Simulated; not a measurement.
Consider a (11-20) superlattice of 7 layers of AlP and 7 of ZnSe (both in the wurtzite type), in-plane lattice that of AlP; the cell holds Al14P14Zn14Se14 (AlP and ZnSe held in this type, which need not be the stable form). Offsets are the edge of ZnSe less that of AlP.

Values marked by level come from PBE (plane waves to 420 eV, PAW); HSE06 (plane waves to 420 eV, PAW). Geometries and values that name no level are of the first. Spin–orbit coupling is left out; PBE gaps are too small against experiment. Its k-point mesh 4×4×1, Fermi–Dirac width 0.01 eV. HSE06 ran on meshes of its own (3×3×5); its edges and gaps are taken over the mesh and over extra points off it, mostly where PBE has its edges.

### Question
Predict its period, gap and band alignment.

### Answer
period: 28.27 Å
in-plane lattice vector: 6.733 Å
strain of bulk ZnSe held on this lattice, in plane and along the normal: -3.95 and -3.98 %, then +3.77 %
PBE gap of the superlattice over the mesh and listed points off it: 1.81 eV
valence offset, ZnSe less AlP (PBE): -0.02 eV
valence offset, ZnSe less AlP (HSE06 edges on the PBE line-up): -0.19 eV
